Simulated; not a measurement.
```yaml
crystal:
  lattice:
    - [4.56276, 0.00000, 0.00000]
    - [0.00000, 7.08549, 0.00000]
    - [0.00000, 0.00000, 2.77042]
  atoms:
    - { symbol: Mg, position: [0.50000, 0.50000, 0.50000] }
    - { symbol: Mg, position: [0.00000, 0.00000, 0.00000] }
    - { symbol: B, position: [0.89369, 0.72737, 0.50000] }
    - { symbol: B, position: [0.10631, 0.27263, 0.50000] }
    - { symbol: B, position: [0.39369, 0.77263, 0.00000] }
    - { symbol: B, position: [0.60631, 0.22737, 0.00000] }
    - { symbol: C, position: [0.77494, 0.21762, 0.50000] }
    - { symbol: C, position: [0.22506, 0.78238, 0.50000] }
    - { symbol: C, position: [0.27494, 0.28238, 0.00000] }
    - { symbol: C, position: [0.72506, 0.71762, 0.00000] }
```

No spin polarisation.

Level of theory: Kohn–Sham DFT with the PBEsol functional, run with PAW and 420 eV plane waves, scalar-relativistic without spin-orbit coupling. Settings: 7×5×12 k-points, 0.05 eV Fermi–Dirac smearing.

Problem. Predict the band gap, valence-band top at Γ and pressure.

Solution. The band gap is 1.08 eV and the valence-band top at Γ (three highest levels, from the VBM) is 0.00, -0.37, -0.45 eV. The pressure (mean of the normal stresses, compression positive) is 2.49 GPa.

The cells carry an imposed strain or load. Stability against distortions was not tested. The cell was made from MgB$_{2}$C$_{2}$ (space group Pnnm, No. 58; a cell from a computed database, its experimental status unchecked) by this change: biaxial strain −1.17 %, plane normal [001], relaxed out of plane.
